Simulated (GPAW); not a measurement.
Worked example: self-consistent single point of Au (Fm-3m, 1 atom in the cell) in GPAW.

Method of the run: PBEsol, GPAW PAW datasets PBEsol (made by gpaw-setup) (plane waves; GPAW 25.7.0).

The change in words: lattice scaled by 0.98; ecut: 550 eV → 385 eV. Reference geometry:
```xyz
1
Lattice="0.0000 2.0339 2.0339 2.0339 0.0000 2.0339 2.0339 2.0339 0.0000" Properties=species:S:1:pos:R:3 pbc="T T T"
Au     0.0000     0.0000     0.0000
```

Reference input (self-consistent single point, DFT PBEsol, plane waves, GPAW PAW datasets PBEsol (made by gpaw-setup)): mode = pw; ecut = 550 eV; xc = PBEsol; kpts = 7 7 7; mesh shift (steps) = 0 0 0; occupations.name = fermi-dirac; occupations.width = 0.1 eV; nbands = -5; symmetry.symmorphic = false; symmetry.tolerance = 0.0005; maxiter = 150. This run's input differs from it in these lines:

```diff
@@ -5,5 +5,5 @@
 atoms = Atoms(['Au'],
-              cell=[[0.000000, 2.033880, 2.033880],
-                    [2.033880, 0.000000, 2.033880],
-                    [2.033880, 2.033880, 0.000000]],
+              cell=[[0.000000, 1.993202, 1.993202],
+                    [1.993202, 0.000000, 1.993202],
+                    [1.993202, 1.993202, 0.000000]],
               scaled_positions=[[0.000000, 0.000000, 0.000000]],
@@ -11,3 +11,3 @@
 
-calc = GPAW(mode=PW(550),
+calc = GPAW(mode=PW(385),
             xc='PBEsol',
```

Output, abridged:

```
     iter     time        total  log10-change:
                         energy   eigst   dens
iter:   1 --:--:--    -4.092314
iter:   2 --:--:--    -4.036275   -1.98  -1.31
iter:   3 --:--:--    -3.819797   -1.65  -1.34
iter:   4 --:--:--    -3.777916   -2.90  -1.84
iter:   5 --:--:--    -3.774577   -2.87  -2.06
iter:   6 --:--:--    -3.771959   -4.05  -2.39
iter:   7 --:--:--    -3.771898c  -4.51  -2.90
iter:   8 --:--:--    -3.771860c  -5.04  -2.92
iter:   9 --:--:--    -3.771845c  -6.23  -3.76
iter:  10 --:--:--    -3.771845c  -7.86c -4.27c
Converged after 10 iterations.

Dipole moment: (0.000000, 0.000000, 0.000000) |e|*Ang

Energy contributions relative to reference atoms: (reference = -516455.655722)

Kinetic:         -0.638965
Potential:       +0.368515
External:        +0.000000
XC:              -3.611619
Entropy (-ST):   -0.005964
Local:           +0.113207
SIC:             +0.000000
--------------------------
Free energy:     -3.774827
Extrapolated:    -3.771845

Showing only first 2 kpts
 Kpt  Band  Eigenvalues  Occupancy
  0     3      5.99171    2.00000
  0     4      7.72459    2.00000
  0     5      7.72459    2.00000
  0     6     26.95912    0.00000

  1     3      6.47004    2.00000
  1     4      7.18430    2.00000
  1     5      7.95732    2.00000
  1     6     28.05582    0.00000

Fermi level: 10.56833

No gap
No difference between direct/indirect transitions
Energy (eV): -3.771845

Forces in eV/Ang:
  0 Au    0.00000    0.00000    0.00000

Stress tensor:
    -0.119059     0.000000     0.000000
     0.000000    -0.119059     0.000000
     0.000000     0.000000    -0.119059
Stress (GPa, Voigt): [-19.0753 -19.0753 -19.0753   0.       0.       0.    ]
```

The run converged in 10 iterations. GPAW prints stress with tension positive. Against the reference run the free energy rises by 107 meV/atom and the pressure goes from 4.68 to 19.08 GPa. Both differences mix the compression with the lower cutoff: at 385 eV the stress isn't converged with the basis (Pulay stress), so they aren't the effect of compression alone.

The starting cell has typed, rounded lattice constants, without a prior relaxation at this level. Its lattice was rescaled by up to half a per cent. For this run, on top of that: lattice scaled by 0.98.
